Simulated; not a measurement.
A structure of Bi2Se3 (tetradymite start, 20-atom cell) (held in this type by symmetry, stable or not) off equilibrium:

```
CELL_PARAMETERS angstrom
      8.36000     0.00000     0.00000
     -4.18000     7.23997     0.00000
      0.00000    -2.41332     9.63333
ATOMIC_POSITIONS crystal
  Bi 0.20000 0.40000 0.20000
  Bi 0.20000 0.90000 0.20000
  Bi 0.70000 0.40000 0.20000
  Bi 0.70000 0.90000 0.20000
  Bi 0.30000 0.60000 0.80000
  Bi 0.30000 0.10000 0.80000
  Bi 0.80000 0.60000 0.80000
  Bi 0.80000 0.10000 0.80000
  Se 0.00000 0.00000 0.00000
  Se 0.00000 0.50000 0.00000
  Se 0.50000 0.00000 0.00000
  Se 0.50000 0.50000 0.00000
  Se 0.10550 0.21100 0.63300
  Se 0.10550 0.71100 0.63300
  Se 0.60550 0.21100 0.63300
  Se 0.60550 0.71100 0.63300
  Se 0.39450 0.78900 0.36700
  Se 0.39450 0.28900 0.36700
  Se 0.89450 0.78900 0.36700
  Se 0.89450 0.28900 0.36700
```

Method: PBE+D3(BJ) (plane waves to 420 eV, PAW). Spin–orbit coupling is left out. Its k-point mesh 3×3×3, Fermi–Dirac width 0.01 eV.

What forces act on the atoms (eV/Å, in the order given), and what is the pressure?


```csv
atom,Fx,Fy,Fz
Bi1,0.000,0.000,0.238
Bi2,0.000,0.000,0.238
Bi3,0.000,0.000,0.238
Bi4,0.000,0.000,0.238
Bi5,0.000,0.000,-0.238
Bi6,0.000,0.000,-0.238
Bi7,0.000,0.000,-0.238
Bi8,0.000,0.000,-0.238
Se9,0.000,0.000,0.000
Se10,0.000,0.000,0.000
Se11,0.000,0.000,0.000
Se12,0.000,0.000,0.000
Se13,0.000,0.001,0.288
Se14,0.000,0.001,0.288
Se15,0.000,0.001,0.288
Se16,0.000,0.001,0.288
Se17,0.000,-0.001,-0.288
Se18,0.000,-0.001,-0.288
Se19,0.000,-0.001,-0.288
Se20,0.000,-0.001,-0.288
```

Pressure: -1.88 GPa.
